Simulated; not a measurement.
A structure of (Ge,Sn) alloy cell SnGe7 (diamond start) off equilibrium:

```
CELL_PARAMETERS angstrom
      0.00016     5.87573     5.87564
      5.87573     0.00016     5.87564
      5.87589     5.87589     0.00000
ATOMIC_POSITIONS crystal
  Ge 0.98479 0.98479 0.01521
  Ge 0.98479 0.98479 0.51520
  Ge 0.99064 0.52357 0.99289
  Ge 0.99064 0.52357 0.49289
  Ge 0.52357 0.99064 0.99289
  Ge 0.52357 0.99064 0.49289
  Ge 0.50102 0.50102 0.99898
  Ge 0.50102 0.50102 0.49899
  Sn 0.12858 0.12858 0.12142
  Sn 0.12858 0.12858 0.62142
  Ge 0.13196 0.61754 0.12525
  Ge 0.13196 0.61754 0.62525
  Ge 0.61754 0.13196 0.12525
  Ge 0.61754 0.13196 0.62525
  Ge 0.62190 0.62190 0.12810
  Ge 0.62190 0.62190 0.62810
```

Level of theory: PBE (plane waves to 420 eV, PAW). Spin–orbit coupling is left out. Its k-point mesh 4×4×4, Fermi–Dirac width 0.01 eV.

Q: What forces act on the atoms (eV/Å, in the order given), and what is the pressure?

A: 
```json
[
 {"atom": "Ge1", "Fx": "0.000", "Fy": "0.000", "Fz": "0.574"},
 {"atom": "Ge2", "Fx": "0.000", "Fy": "0.000", "Fz": "0.574"},
 {"atom": "Ge3", "Fx": "-0.393", "Fy": "0.393", "Fz": "-0.384"},
 {"atom": "Ge4", "Fx": "-0.393", "Fy": "0.393", "Fz": "-0.384"},
 {"atom": "Ge5", "Fx": "0.393", "Fy": "-0.393", "Fz": "-0.384"},
 {"atom": "Ge6", "Fx": "0.393", "Fy": "-0.393", "Fz": "-0.384"},
 {"atom": "Ge7", "Fx": "0.000", "Fy": "0.000", "Fz": "0.080"},
 {"atom": "Ge8", "Fx": "0.000", "Fy": "0.000", "Fz": "0.080"},
 {"atom": "Sn9", "Fx": "0.000", "Fy": "0.000", "Fz": "-0.224"},
 {"atom": "Sn10", "Fx": "0.000", "Fy": "0.000", "Fz": "-0.224"},
 {"atom": "Ge11", "Fx": "0.429", "Fy": "-0.429", "Fz": "-0.011"},
 {"atom": "Ge12", "Fx": "0.429", "Fy": "-0.429", "Fz": "-0.011"},
 {"atom": "Ge13", "Fx": "-0.429", "Fy": "0.429", "Fz": "-0.011"},
 {"atom": "Ge14", "Fx": "-0.429", "Fy": "0.429", "Fz": "-0.011"},
 {"atom": "Ge15", "Fx": "0.000", "Fy": "0.000", "Fz": "0.360"},
 {"atom": "Ge16", "Fx": "0.000", "Fy": "0.000", "Fz": "0.360"}
]
```

Pressure: 0.18 GPa.
